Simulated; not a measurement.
## Response to strain in TlPO4

The parent structure is TlPO₄ (space group Cmcm, No. 63; a = 5.441 Å, b = 8.132 Å, c = 7.146 Å). Axes: x, y, z lie along a, b, c of the conventional cell.

Strains are applied to the cell and any free atomic positions relax; under biaxial strain the out-of-plane vector relaxes too; under stress the whole cell relaxes.

Level of theory: Kohn–Sham DFT with the PBEsol functional, run with PAW and 420 eV plane waves, scalar-relativistic without spin-orbit coupling.

Notes on the quantities. pressure: mean of the normal stresses, compression positive.

| variant | band gap | smallest direct gap | pressure |
|---|---|---|---|
| base | 0.88 eV | 1.16 eV | 0.00 GPa |
| biaxial strain −3.82 %, plane normal [001], relaxed out of plane | 0.93 eV | 1.13 eV | 3.44 GPa |
| biaxial strain −0.46 %, plane normal [001], relaxed out of plane | 0.89 eV | 1.16 eV | 0.40 GPa |
| biaxial strain +3.14 %, plane normal [001], relaxed out of plane | 0.79 eV | 1.09 eV | -2.66 GPa |
| isotropic strain −1.59 % | 1.00 eV | 1.33 eV | 4.05 GPa |
| isotropic strain +1.07 % | 0.83 eV | 1.06 eV | -2.22 GPa |
| uniaxial stress, 3 GPa compression along x | 0.86 eV | 1.11 eV | – |
| tensor shear ε_yz = +2.32 % | 0.89 eV | 1.16 eV | 0.11 GPa |
| tensor shear ε_yz = +1.54 % | 0.89 eV | 1.16 eV | 0.05 GPa |

Spin-orbit coupling, missing from the scalar runs, can matter with Tl. Stability under load was not tested beyond the relaxation.
